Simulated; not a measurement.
# (ZnTe)7/(CdTe)7 zinc blende (110) superlattice on CdTe

A (110) superlattice of 7 layers of ZnTe and 7 of CdTe (both in the zinc blende type), in-plane lattice that of CdTe; the cell holds Zn7Te14Cd7. Offsets are the edge of CdTe less that of ZnTe.

All values below come from PBE (plane waves to 420 eV, PAW). Spin–orbit coupling is left out; with elements this heavy it can move edges by tenths of an eV. Its k-point mesh 5×4×1, Fermi–Dirac width 0.01 eV.

period: 31.08 Å
in-plane lattice vector: 4.680 Å
PBE gap of the superlattice over the mesh and listed points off it: 0.42 eV
valence offset, CdTe less ZnTe (PBE): -0.26 eV
conduction offset, CdTe less ZnTe (PBE): +0.05 eV

```yaml
crystal:
  lattice:
    - [4.67978, 0.00000, 0.00000]
    - [0.00000, 6.61629, 0.00000]
    - [0.00000, 0.00000, 31.08154]
  atoms:
    - { symbol: Zn, position: [0.00000, 0.99988, 0.99907] }
    - { symbol: Te, position: [0.50000, 0.23056, 0.99935] }
    - { symbol: Zn, position: [0.50000, 0.49538, 0.06590] }
    - { symbol: Te, position: [0.00000, 0.73479, 0.06558] }
    - { symbol: Zn, position: [0.00000, 0.99504, 0.13349] }
    - { symbol: Te, position: [0.50000, 0.23619, 0.13369] }
    - { symbol: Zn, position: [0.50000, 0.49536, 0.20145] }
    - { symbol: Te, position: [0.00000, 0.73640, 0.20145] }
    - { symbol: Zn, position: [0.00000, 0.99504, 0.26942] }
    - { symbol: Te, position: [0.50000, 0.23619, 0.26921] }
    - { symbol: Zn, position: [0.50000, 0.49538, 0.33701] }
    - { symbol: Te, position: [0.00000, 0.73479, 0.33733] }
    - { symbol: Zn, position: [0.00000, 0.99988, 0.40384] }
    - { symbol: Te, position: [0.50000, 0.23056, 0.40356] }
    - { symbol: Cd, position: [0.50000, 0.50671, 0.47507] }
    - { symbol: Te, position: [0.00000, 0.76296, 0.47439] }
    - { symbol: Cd, position: [0.00000, 0.00871, 0.55049] }
    - { symbol: Te, position: [0.50000, 0.26057, 0.55104] }
    - { symbol: Cd, position: [0.50000, 0.50973, 0.62633] }
    - { symbol: Te, position: [0.00000, 0.75980, 0.62600] }
    - { symbol: Cd, position: [0.00000, 0.00855, 0.70145] }
    - { symbol: Te, position: [0.50000, 0.25904, 0.70145] }
    - { symbol: Cd, position: [0.50000, 0.50973, 0.77658] }
    - { symbol: Te, position: [0.00000, 0.75980, 0.77691] }
    - { symbol: Cd, position: [0.00000, 0.00871, 0.85242] }
    - { symbol: Te, position: [0.50000, 0.26057, 0.85187] }
    - { symbol: Cd, position: [0.50000, 0.50671, 0.92784] }
    - { symbol: Te, position: [0.00000, 0.76296, 0.92852] }
```
